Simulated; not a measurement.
Consider a 20-atom cell of (Ba,Sr)TiO3 started in the tetragonal polar perovskite structure, site fractions Ba 0.500, Sr 0.500, short-range order -1.00 in the first shell of the mixed sites (0 is random, a negative value favours unlike neighbours), space group P1 at the end. Its start:

```
BaSrTi2O6
1.0
    3.95776     3.95909     4.12171
   -3.95806     3.95822    -4.12061
   -3.95966     3.95939     4.12320
Ti Sr Ba O
4 2 2 12
Direct
  0.49979   0.46653   0.53406
  0.49978   0.96652   0.03407
  0.99981   0.46660   0.03408
  0.99981   0.96659   0.53408
  0.99980   0.46482   0.53625
  0.99980   0.96483   0.03625
  0.49993   0.47351   0.02686
  0.49993   0.97351   0.52686
  0.24707   0.48513   0.76139
  0.24707   0.98515   0.26137
  0.75310   0.49111   0.26141
  0.75310   0.99109   0.76143
  0.24714   0.23810   0.51444
  0.24714   0.73812   0.01442
  0.75316   0.23820   0.00831
  0.75316   0.73822   0.50829
  0.50022   0.24311   0.75682
  0.50015   0.74307   0.25685
  0.00002   0.24271   0.25658
  0.00002   0.74269   0.75656
```

Levels used, each named beside its values: PBE (plane waves to 420 eV, PAW); HSE06 (plane waves to 420 eV, PAW). Geometries and values that name no level are of the first. Scalar-relativistic, without spin–orbit coupling; the runs are not spin-polarised; PBE gaps are too small against experiment. Its k-point mesh 4×4×4, Fermi–Dirac width 0.01 eV. HSE06 ran on meshes of its own (3×3×3); its edges and gaps are taken over the mesh and over extra points off it, mostly where PBE has its edges.

Q: Predict the alloy's volume, bond lengths and gap.

A: 
- volume per atom = 12.83 Å³
- O–Ti bonds = 2.008 Å on average, from 1.863 to 2.172 (24)
- O–Sr bonds = 2.821 Å on average, from 2.669 to 3.031 (24)
- Ba–O bonds = 2.846 Å on average, from 2.762 to 2.937 (24)
- Sr–Ti distances (neighbouring cations, not bonds) = 3.467 Å on average, from 3.450 to 3.505 (16)
- check of the structure type = not passed: over a tenth of the atoms count other neighbours than the ideal type within 1.2 times their shortest bond (scaled by covalent radii), so no mixing enthalpy is given
- PBE gap over the mesh and a search of the zone = 2.32 eV
- HSE06 gap (3×3×3 mesh) = 3.77 eV
